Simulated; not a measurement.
Starting structure for F on the 1x1 (10-10) surface of wurtzite ZnO (cut with top plane O + Zn), one in a 2x1 cell, started at the site 'top Zn #2'.

Host crystal: wurtzite ZnO, with a band gap (PBE, scalar-relativistic without spin-orbit coupling).

```xyz
33
Lattice="6.5590 0.0000 0.0000 0.0000 5.2938 0.0000 0.0000 0.0000 28.5000" Properties=species:S:1:pos:R:3 pbc="T T T"
O      1.6397     1.9980     9.5337
O      4.9192     1.9980     9.5337
Zn     1.6397     5.4592     9.8703
Zn     4.9192     5.4592     9.8703
O      0.0000     4.6170    10.4747
O      3.2795     4.6170    10.4747
Zn     0.0000     2.6193    10.3425
Zn     3.2795     2.6193    10.3425
O      0.0000     1.9680    12.3364
O      3.2795     1.9680    12.3364
Zn     0.0000     5.2726    12.4339
Zn     3.2795     5.2726    12.4339
O      1.6397     4.6064    13.3227
O      4.9192     4.6064    13.3227
Zn     1.6397     2.5965    13.2567
Zn     4.9192     2.5965    13.2567
O      1.6397     1.9595    15.1773
O      4.9192     1.9595    15.1773
Zn     1.6397     5.2434    15.2433
Zn     4.9192     5.2434    15.2433
O      0.0000     4.6149    16.1636
O      3.2795     4.6149    16.1636
Zn     0.0000     2.6257    16.0661
Zn     3.2795     2.6257    16.0661
O      0.0000     1.9701    18.0253
O      3.2795     1.9701    18.0253
Zn     0.0000     5.2662    18.1575
Zn     3.2795     5.2662    18.1575
O      1.6397     4.6449    18.9663
O      4.9192     4.6449    18.9663
Zn     1.6397     2.8123    18.6297
Zn     4.9192     2.8123    18.6297
F      3.2795     5.2662    19.9863
```

These are PBE (plane waves to 420 eV, PAW) values and carry that method's errors.

Slab: 33 atoms, 9.4 Å thick at the start under the adsorbate (thin: gaps and levels are the slab's own); k 3x4x1, smearing 0.01 eV, dipole-corrected; 16 atoms held, the rest relaxed; held to the start's symmetry, so lower structures may exist; spin-polarised, no spin-orbit, no U, no dispersion correction. Held atoms (counted from 1): 1, 2, 3, 4, 5, 6, 7, 8, 9, 10, 11, 12, 13, 14, 15, 16.

Task: Which atoms move most when this structure relaxes, how far, and what energy is gained?

Result: the energy falls by 2.53 eV. The run ends with a moment of 0.5 μB a cell, a value that depends on the mesh. At the end it is bonded to 2 Zn. In PBE it is, or lies within 0.03 eV of, the lowest of the starts that converged. Moves over a fifth of the largest (Å, atoms counted from 1):

| atom | Δx | Δy | Δz |
|---|---|---|---|
| F33 | 0.00 | 2.36 | 0.32 |

Path of the relaxation:

```json
[
 {"step": "1", "E − E_final (eV)": "2.532"},
 {"step": "3", "E − E_final (eV)": "1.529"},
 {"step": "6", "E − E_final (eV)": "1.156"},
 {"step": "8", "E − E_final (eV)": "0.773"},
 {"step": "11", "E − E_final (eV)": "0.327"},
 {"step": "13", "E − E_final (eV)": "0.172"},
 {"step": "16", "E − E_final (eV)": "0.002"},
 {"step": "18", "E − E_final (eV)": "0.000"}
]
```
